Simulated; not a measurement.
The parent structure is AlN in the wurtzite structure (space group P6_3mc, No. 186; a = 3.130 Å, c = 5.018 Å). Axes: x lies along a and z along c of the hexagonal cell.

Computed with PBE, no spin-orbit coupling.

Base values:

The shortest interatomic distance is 1.903 Å.

One thing is altered: strain tensor (xx, yy, zz, yz, xz, xy) = (−1.60, +1.65, +0.01, −0.79, +0.82, −0.37) %, atoms relaxed at fixed cell.

Task: Estimate the effect on the stress, energy relative to the base, shortest interatomic distance and largest internal atomic displacement.

Result: The stress (xx, yy, zz, yz, xz, xy; compression positive) amounts to (4.04, -4.28, -0.08, 1.88, -1.74, 0.86) GPa; the energy rises by 6.6 meV/atom; the shortest interatomic distance falls by 0.007 Å, from 1.903 Å to 1.896 Å; the largest internal atomic displacement is 0.019 Å.

Whether these cells are dynamically stable was not tested.
